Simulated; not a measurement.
Bond-angle distributions (per cent of the angles at each element, bins of 10°) of a relaxed model of amorphous Zn₂₄Sb₂₄ at 6.98 g/cm³. These are PBE-D3(BJ), scalar-relativistic without spin-orbit coupling (plane waves to 420 eV, PAW) values and carry that method's errors.

Preparation: random packing, a CHGNet melt and quench, and a DFT relaxation. The hot cell started wider than the set density and was brought back towards it in steps. It is the lowest in DFT energy of 3 quenches. It is a model cell: composition and starting density were chosen by hand, and all elements were melted together. The geometry includes D3(BJ) dispersion. Its density started from a set value of 5.86 and ended at 6.98 g/cm³. That is denser than crystalline ZnSb, which is unusual for the glass of a semiconductor, so the atoms may be packed more closely here, with more neighbours, than in a real amorphous film. The simulated quench (nominally 53 K/ps over its main leg) is rapid and tends to freeze in more defects than a deposited or slowly cooled glass has. One small periodic cell is one sample of the glass; other quenches scatter about these values. Volume and shape were free in the relaxation. Stress components on the final sampling reach 1.0 GPa. On a 2×2×2 Γ-centred mesh force components of up to 0.52 eV/Å stay, since the relaxation ran on one k-point at (1/4, 1/4, 1/4).

Neighbours within Zn-Zn 3.02 Å, Zn-Sb 3.12 Å, Sb-Sb 3.28 Å count as bonded.

```
angle (°)  at Zn  at Sb
---------  -----  -----
50-60          9     10
60-70         13      6
70-80          7      6
80-90         10     16
90-100        11     17
100-110       12     14
110-120       11      8
120-130        9      5
130-140        5      4
140-150        6      7
150-160        2      4
160-170        3      3
170-180        2      0
```

They go with these counts of neighbours within the cut-offs, cation contacts included: Zn mean 6.5, most often 6; Sb mean 5.6, most often 5.
